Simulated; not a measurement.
Consider KNbO₃ in the cubic perovskite structure (space group Pm-3m, No. 221; a = 3.986 Å). Axes: x, y, z lie along the cube axes.

Computed with DFT with PBEsol, PAW potentials and a 420 eV plane-wave cutoff, no SOC.

For the base:

| Property | Value |
|---|---|
| Band gap | 1.53 eV |

One thing is altered: uniaxial stress, 2 GPa tension along x, with the cell and atoms free to relax against it.

Q: What does the calculation give for the strain response and band gap after the change?

A: The strain response (xx, yy, zz) amounts to (+0.52, −0.08, −0.08) %; the band gap drops by 0.01 eV (1.53 eV → 1.52 eV).

Stability under load was not tested beyond the relaxation. Many cubic perovskites are stable only at high temperature; tilts and polar distortions were not tested. This is not the structure that KNbO3 has at room temperature and ambient pressure.
